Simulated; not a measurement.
**MgO: pressure −1 GPa**

The parent structure is MgO in the rock salt structure (space group Fm-3m, No. 225; a = 4.2044 Å).

Modification: a negative pressure, −1 GPa.

The values are results of r2SCAN (plane waves to 500 eV, PAW, without spin-orbit coupling), not measurements. k-mesh 13×13×13 (Γ-centred); smearing 0.05 eV (Fermi–Dirac).

The volume per atom grows by 0.06 Å³ (9.29 Å³ → 9.35 Å³) and the density shrinks by 0.02 g/cm³, from 3.60 g/cm³ to 3.58 g/cm³. The lattice parameter a rises by 0.009 Å to 4.213 Å and the enthalpy H = E + PV relative to the base's energy amounts to -0.06 eV/atom. The band gap decreases by 0.06 eV, from 5.68 eV to 5.62 eV and the gap character stays direct at Γ. The width of the top valence band is nearly the same (1.77 eV against 1.78 eV in the base).

Final structure:

```
CELL_PARAMETERS angstrom
      0.00000     2.10647     2.10647
      2.10647     0.00000     2.10647
      2.10647     2.10647     0.00000
ATOMIC_POSITIONS crystal
  O  0.00000 0.00000 0.00000
  Mg 0.50000 0.50000 0.50000
```

Load acts through the strain it causes; cell and atoms are relaxed under it. No phonon test of stability was made.

The program is an electronic-structure code.
